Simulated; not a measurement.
A structure of SnSe2 on ZrSe2 (ZrSe2 octahedral (1T); SnSe2 octahedral (1T); layers strained to one cell) off equilibrium:

```
CELL_PARAMETERS angstrom
      3.75505     0.00000     0.00000
     -1.87752     3.25197     0.00000
      0.00000     0.00000    27.44000
ATOMIC_POSITIONS crystal
  Se 0.66667 0.33333 0.32799
  Zr 0.00000 0.00000 0.38557
  Se 0.33333 0.66667 0.44315
  Se 0.00000 0.00000 0.55612
  Sn 0.66667 0.33333 0.61407
  Se 0.33333 0.66667 0.67201
```

All values below come from PBE+D3(BJ) (plane waves to 420 eV, PAW). Scalar-relativistic, without spin–orbit coupling. Its k-point mesh 9×9×1, Fermi–Dirac width 0.01 eV. A dipole correction is on.

Q: What forces act on the atoms (eV/Å, in the order given)?

A: 
```json
[
 {"atom": "Se1", "Fx": "0.000", "Fy": "0.000", "Fz": "-0.127"},
 {"atom": "Zr2", "Fx": "0.000", "Fy": "0.000", "Fz": "0.017"},
 {"atom": "Se3", "Fx": "0.000", "Fy": "0.000", "Fz": "0.148"},
 {"atom": "Se4", "Fx": "0.000", "Fy": "0.000", "Fz": "-0.354"},
 {"atom": "Sn5", "Fx": "0.000", "Fy": "0.000", "Fz": "-0.021"},
 {"atom": "Se6", "Fx": "0.000", "Fy": "0.000", "Fz": "0.337"}
]
```
